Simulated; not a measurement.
Defect: O vacancy in theta Al2O3, charge state +2. The step: a nearby O atom hops onto the vacant site (strongly reconstructed ends); the atom moves 2.39 Å along (-0.14, -0.44, 0.13) of the unit cell; at the start one Al stands off the lattice site; at the end one Al stands off the lattice site; the moving atom starts with neighbours Al at 1.87, Al at 1.94, Al at 2.00, Al at 2.08 Å and ends with Al at 1.87, Al at 1.94, Al at 2.00, Al at 2.08 Å. DFT values are from the program (plane-wave PAW, 420 eV unless said) in a cell of 120 host sites, spin-restricted, static, with no finite-size correction. The host's phase is taken as given; its stability against other phases was not computed. The charge state is imposed; whether it is stable for some Fermi level was not computed. Forms of the defect that were not tried may lie lower. The start lies 0.060 eV above the lowest site run (PBE). For the PBE band: the saddle point's order was not checked, and it lies on a symmetry element of the cell, where a band can be held.

```
Level                                                              Forward barrier (eV)  Cost of the band or of the saddle's single point
-----------------------------------------------------------------  --------------------  ------------------------------------------------
CHGNet universal potential (has no charge state), its own band                     1.58                                                 -
PBE, the Γ point alone, band relaxed                                               1.60                            roughly 7 core-minutes
PBE, a 2×2×2 k-point mesh shifted by half a step, same geometries                  1.65             about 4 core-minutes (a rough figure)
r2SCAN at 500 eV, the Γ point alone, same geometries                               1.48                   around 100 core-seconds (rough)
```

The program is a quantum-chemistry and plane-wave code.
